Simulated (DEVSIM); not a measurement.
Structure: TiN/La2O3/SiO2/p-Si capacitor, at 300 K.

```csv
layer (left to right),material,thickness (nm),Na (cm⁻³)
1,La2O3,14.0,-
2,SiO2,1.50,-
3,Si,1500,1.5e17
```

Metal gate on the left, work function 4.7 eV. Fixed charge at the semiconductor interface 0 cm⁻² (in units of +e); no interface traps.

The device is made up for the run: typed textbook-type constants, with dimensions and the other settings drawn at random. Values at 300 K; Nc and Nv go as T^1.5, mobilities as T to minus their exponent, the gap by Varshni's rule with the affinity fixed.

```csv
parameter,La2O3,SiO2,Si
gap (eV),5.8,9,1.124
affinity (eV),1.8,0.9,4.05
permittivity,27,3.9,11.7
Nc (cm⁻³),-,-,2.86e19
Nv (cm⁻³),-,-,3.1e19
Varshni α (eV/K),-,-,0.000473
Varshni β (K),-,-,636
```

DEVSIM, 1D Poisson equation in equilibrium, Boltzmann statistics, complete ionisation; no quantum confinement or tunnelling. Metal contacts follow the ideal Schottky-Mott rule: no Fermi-level pinning, no interface dipoles.

Base results: minimum of the low-frequency capacitance (μF/cm²) 0.118; threshold voltage (band bending 2φF) (V) 0.72; capacitance of the dielectric stack (μF/cm²) 0.980; flat-band voltage (V) -0.34.

Q: What follows from this one change: fixed charge 0 → -2.52e+12 cm^-2?

A: minimum of the low-frequency capacitance little changed (0.118 μF/cm²); threshold voltage (band bending 2φF) 0.72 → 1.14 V; capacitance of the dielectric stack little changed (0.980 μF/cm²); flat-band voltage -0.34 → 0.08 V.

Q: What follows from this one change: La2O3 thickness 0.014 → 0.012 μm?

A: minimum of the low-frequency capacitance little changed (0.119 μF/cm²); threshold voltage (band bending 2φF) 0.72 → 0.71 V; capacitance of the dielectric stack 0.980 → 1.07 μF/cm²; flat-band voltage little changed (-0.34 V).

Q: What follows from this one change: temperature 300 → 350 K?

A: minimum of the low-frequency capacitance 0.118 → 0.127 μF/cm²; threshold voltage (band bending 2φF) 0.72 → 0.69 V; capacitance of the dielectric stack little changed (0.980 μF/cm²); flat-band voltage -0.34 → -0.29 V.

Q: What follows from this one change: gate work function 4.7 → 4.55 eV?

A: minimum of the low-frequency capacitance little changed (0.120 μF/cm²); threshold voltage (band bending 2φF) 0.72 → 0.57 V; capacitance of the dielectric stack little changed (0.980 μF/cm²); flat-band voltage -0.34 → -0.49 V.

Q: What follows from this one change: substrate doping 1.5e+17 → 1.5e+16 cm^-3?

A: minimum of the low-frequency capacitance 0.118 → 0.0443 μF/cm²; threshold voltage (band bending 2φF) 0.72 → 0.52 V; capacitance of the dielectric stack little changed (0.980 μF/cm²); flat-band voltage -0.34 → -0.28 V.
